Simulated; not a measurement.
The starting structures come from a database of crystals and need not be the phases stable at ambient conditions.

Evanescent states of Tl2CdGeTe4 (I-42m, not sure to be the ambient phase, 8 atoms a cell, 30.8 Å³ an atom) along the normal of (100)

These are r2SCAN (plane waves, PAW) values and carry that method's errors.

The gap is the functional's own, uncorrected, and κ follows it; spin-orbit coupling is left out. Mid-gap values are interpolated between the computed energies.

Energies count from the valence-band top; κ is the least over a 4×4 mesh across the current.

```tsv
E (eV)	κ (1/Å)	where
0.03	0.041	Γ
0.07	0.069	Γ
0.12	0.060	off Γ
0.17	0.040	off Γ
```

**Question.** How thick must the barrier be to attenuate the transmission by 10^8 when the electrodes' Fermi level lies at 0.07 eV, and what attenuation does that film give at 0.12 eV?

**Answer.** d = 8 ln 10 / (2 × 0.069) = 133.5 Å. At 0.12 eV it gives 8 × 0.060/0.069 = 7.0 decades.
